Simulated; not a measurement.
Take Ce in the fcc (Cu type) structure (space group Fm-3m, No. 225; relaxed with 0.1 eV smearing) as the base.

```xyz
1
Lattice="0.0000 2.2949 2.2949 2.2949 0.0000 2.2949 2.2949 2.2949 0.0000" Properties=species:S:1:pos:R:3 pbc="T T T"
Ce     0.0000     0.0000     0.0000
```

Cartesian axes are those of the cell as printed.

Calculations: PBEsol (PAW, scalar-relativistic without spin-orbit coupling), earlier PAW set.

Base values:

Pressure: 0.0 GPa
Band gap: zero

It is then changed as follows: uniaxial strain ε_yy = +1.17 %, all other strain components held at zero, atoms relaxed at fixed cell.

Question: What happens to the pressure?

Answer: The pressure (mean of the normal stresses, compression positive) goes from zero to -0.5 GPa.

Question: What happens to the band gap?

Answer: The band gap remains zero.

Question: Predict the new energy relative to the base.

Answer: The energy grows by 0.7 meV/atom.

The 4f electrons are in the valence with no U and their state was not checked, so volumes and moments can be off. Whether these cells are dynamically stable was not tested. Seeded moments were not kept for the base. The final runs are not spin-polarised.
